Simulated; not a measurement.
**A computed series for WSi2: response to strain**

Take WSi2 (space group I4/mmm, No. 139; relaxed with 0.1 eV smearing) as the base.

```xyz
3
Lattice="-1.6145 1.6145 3.9349 1.6145 -1.6145 3.9349 1.6145 1.6145 -3.9349" Properties=species:S:1:pos:R:3 pbc="T T T"
Si     0.0000     0.0000     5.2372
Si     0.0000     0.0000     2.6326
W      0.0000     0.0000     0.0000
```

Cartesian axes are those of the cell as printed.

Strains are applied to the cell and any free atomic positions relax.

Computed with Kohn–Sham DFT with the PBE functional, run with PAW and 420 eV plane waves, spin-orbit coupling left out.

Notes on the quantities. energy relative to the base: free energy F; pressure: mean of the normal stresses, compression positive.

| change | energy relative to the base | pressure | shortest interatomic distance |
|---|---|---|---|
| base | 0 meV/atom | 0.0 GPa | 2.605 Å |
| uniaxial strain ε_xx = −2.50 % | +12 meV/atom | 5.6 GPa | 2.606 Å |
| uniaxial strain ε_xx = −2.00 % | +7.3 meV/atom | 4.4 GPa | 2.610 Å |
| uniaxial strain ε_xx = −0.50 % | +0.4 meV/atom | 1.1 GPa | 2.606 Å |
| uniaxial strain ε_xx = +0.50 % | +0.4 meV/atom | -1.0 GPa | 2.604 Å |
| uniaxial strain ε_xx = +1.00 % | +1.7 meV/atom | -2.0 GPa | 2.602 Å |
| uniaxial strain ε_xx = +1.50 % | +3.9 meV/atom | -3.0 GPa | 2.601 Å |
| uniaxial strain ε_xx = +2.00 % | +6.8 meV/atom | -3.9 GPa | 2.600 Å |
| uniaxial strain ε_xx = +2.50 % | +11 meV/atom | -4.8 GPa | 2.599 Å |
| uniaxial strain ε_xx = +3.00 % | +15 meV/atom | -5.7 GPa | 2.597 Å |

Whether these cells are dynamically stable was not tested. The final runs are not spin-polarised.
